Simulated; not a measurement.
We consider AlB2-type AlB₂, described by HSE06 (plane waves, PAW).

Settings: plane-wave cutoff 500 eV, 12×12×8 k mesh (along the axes of the cell as run), Fermi–Dirac smearing 0.05 eV, scalar-relativistic PAW data made under PBE.

Computed at the level's own relaxed cell.

### Question
Give the computed volume per atom, lattice constant a and c axis length.

### Answer

volume per atom: 8.46 Å³/atom
lattice constant a: 2.992 Å
c axis length: 3.274 Å

Measured, for comparison: lattice constant a 3.006 Å, lattice parameter c 3.255 Å (300 K, not corrected to a static lattice, Al-deficient sample, Al0.89B2; as tabulated in Loa et al. (2002), arXiv:cond-mat/0206051). Computed (rounded) less measured: lattice constant a -0.5 %, lattice parameter c +0.6 %. A static lattice is as a rule a little smaller and stiffer than an uncorrected measurement, which narrows the difference in the lattice constant a and would widen misses of the other sign.

Note: exact exchange on metals is sensitive to the k mesh and can open a false gap; the run warned that the count of filled bands differs between k points.
